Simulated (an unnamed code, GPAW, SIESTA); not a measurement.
# Code comparison for TaS2 (R3m, 6 atoms in the cell)

Self-consistent single point.

```
TaS2
1.0
    1.67991     0.96990    12.46710
   -1.67991     0.96990    12.46710
    0.00000    -1.93979    12.46710
Ta S
2 4
Cartesian
  0.00000   0.00000   3.10842
  0.00000   0.00000  34.30099
  0.00000   0.00000  14.05290
  0.00000   0.00000  20.29032
  0.00000   0.00000  29.56711
  0.00000   0.00000  23.37630
```

All programs got the same cell, k-point mesh and kind of occupations (in the unnamed code's words: kpoints.mp_grid.grid = 6 6 6; scf.occupations.method = gaussian; scf.occupations.width = 0.02 Ry); potentials, basis and cutoffs are each program's usual ones.

```json
[
 {"code": "unnamed code", "model": "PBEsol, PAW files made with PBE", "pressure (GPa)": "-2.84", "largest force (eV/Å)": "0.117", "k-points": "32", "cutoff": "default"},
 {"code": "SIESTA", "model": "GGA PBEsol, numerical atomic orbitals DZP, PseudoDojo PBEsol standard norm-conserving potentials (rewritten from UPF to PSML)", "pressure (GPa)": "-2.54", "largest force (eV/Å)": "0.087", "k-points": "132", "cutoff": "grid 350 Ry"},
 {"code": "GPAW", "model": "PBEsol, GPAW PAW datasets PBEsol (made by gpaw-setup)", "pressure (GPa)": "-2.64", "largest force (eV/Å)": "0.075", "k-points": "32", "cutoff": "550 eV"}
]
```

Size of the force on each atom (eV/Å):

| code | Ta1 | Ta2 | S3 | S4 | S5 | S6 |
|---|---|---|---|---|---|---|
| unnamed code | 0.019 | 0.018 | 0.088 | 0.091 | 0.117 | 0.099 |
| SIESTA | 0.022 | 0.017 | 0.062 | 0.087 | 0.029 | 0.080 |
| GPAW | 0.020 | 0.018 | 0.047 | 0.054 | 0.075 | 0.063 |

The spread over the programs that give each value: pressure within 0.30 GPa; size of the largest force within 0.042 eV/Å. The sizes hide a disagreement in direction: on all four S atoms SIESTA's force points opposite to that of the unnamed code and GPAW (on S4, -0.087 eV/Å along z against 0.091 and 0.054). On the Ta atoms all three agree in direction.

The starting cell comes from a database of computed structures (which also holds hypothetical and non-ambient phases and stackings), without a prior relaxation at this level. On the unnamed code's run: Spin-orbit coupling is off. Spin polarisation is off.

**Question.** Why do the programs differ, and what cannot be compared?

**Answer.** Differences of this kind can come from the potentials, where these differ, and from what each basis and cutoff leave unconverged. The zero of total energies and Fermi levels follows the potentials and each program's conventions, so they are not compared here. SIESTA uses small atom-centred bases, whose incompleteness enters pressures, forces and empty levels differently from a plane-wave cutoff. The unnamed code's pressure is given at a fixed set of plane waves, as the other plane-wave codes print theirs. The programs reduce the same mesh by symmetry to different extents, which changes the work and not the result.

Left out of this page: Quantum ESPRESSO, ABINIT, CP2K and FLEUR (stopped by limits of time or memory).

Keys are those of the unnamed code.
